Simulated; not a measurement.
## Report: KTaO₃ (Pm-3m), biaxial stress in the (001) plane

Cell and atoms are relaxed with PBEsol to each stress (compression positive); bands and masses by PBEsol with spin-orbit coupling, rigid bands (plane waves, PAW). Strains are changes of length against the unloaded cell.

```
CELL_PARAMETERS angstrom
      3.98530     0.00000     0.00000
      0.00000     3.98530     0.00000
      0.00000     0.00000     3.98530
ATOMIC_POSITIONS crystal
  K  0.50000 0.50000 0.50000
  Ta 0.00000 0.00000 0.00000
  O  0.00000 0.50000 0.00000
  O  0.50000 0.00000 0.00000
  O  0.00000 0.00000 0.50000
```

```csv
stress (GPa),strain [001] (%),strain [100] (%),gap (eV),mₑ* [001],mₑ* [100],mₕ* [001],mₕ* [100]
-2.00,-0.14,0.41,1.980,0.48,0.44,2.3,1.96
0,0,0,1.998,0.45,0.45,2.1,2.1
1.00,0.07,-0.20,2.003,0.44,0.46,1.95,2.1
2.00,0.13,-0.39,2.008,0.43,0.46,1.86,2.2
```

[001] is the normal of the loaded plane; [010] strains as [100]. Masses are conductivity masses at 300 K in electron masses.

### Question
From the two loads next to zero, find the biaxial modulus and the ratio of out-of-plane to in-plane strain.

### Answer
Between -2.00 and 1.00 GPa the strain along [100] changes by -0.61 % and that along [001] by 0.21 %. The modulus is 3.00/0.0061 = 490 GPa and the ratio of the strains -0.34 (PBEsol, atoms relaxed). For a cubic (001) plane the ratio is −2C₁₂/C₁₁ and the modulus C₁₁ + C₁₂ − 2C₁₂²/C₁₁, which gives C₁₁ ≈ 440 GPa and C₁₂ ≈ 76 GPa.

### Question
How fast does the gap move on either side of zero load?

### Answer
Under tension, (1.980 − 1.998) eV over -2.00 GPa = 9 meV/GPa, or about -4.4 eV per unit strain; under compression, (2.008 − 1.998) eV over 2.00 GPa = 5 meV/GPa, or about -2.6 eV per unit strain. The two slopes part by 4 meV/GPa; gaps are resolved to about 0.01 eV, which allows 10 meV/GPa, so these rows don't tell them apart.

Masses are those of dilute carriers in rigid bands with one relaxation time, without polarons. Third decimals of gaps are kept for the arithmetic. Every relaxation keeps the starting phase (space group P4/mmm under this load), so a transition, a distortion that breaks the symmetry or fracture can't show.
